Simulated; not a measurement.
Polymorphs of BP, the program with HSE06, rigid bands; geometry: cell and atoms relaxed with PBEsol.
- F-43m, primitive cell of 2: a = 3.196 Å, b = 3.196 Å, c = 3.196 Å, α = 60.00°, β = 60.00°, γ = 60.00°
- P6_3mc, primitive cell of 4: a = 3.1793 Å, b = 3.1793 Å, c = 5.2744 Å, α = 90.00°, β = 90.00°, γ = 120.00°

```
Space group  volume per atom (Å³)  band gap  electron conductivity mass  hole conductivity mass  Seebeck coefficient, n-type 1e19 cm⁻³
-----------  --------------------  --------  --------------------------  ----------------------  -------------------------------------
F-43m                        11.5         ?                     0.32 mₑ                 0.37 mₑ                                      ?
P6_3mc                       11.5   1.65 eV                     0.33 mₑ                 0.42 mₑ                              -223 μV/K
```

Q: What belongs in the gaps?

A: 
- F-43m, band gap: 1.95 eV
- F-43m, Seebeck coefficient, n-type 1e19 cm⁻³: -331 μV/K

Masses are for dilute carriers at 300 K, harmonic means over directions unless an axis is named. Seebeck coefficients are for the stated density at 300 K, with one relaxation time for all states and whether or not that doping can be reached. Spin-orbit coupling is left out.

BP (P6_3mc) is not the form stable at room temperature and pressure; it is a metastable, high-pressure, high- or low-temperature or hypothetical form.
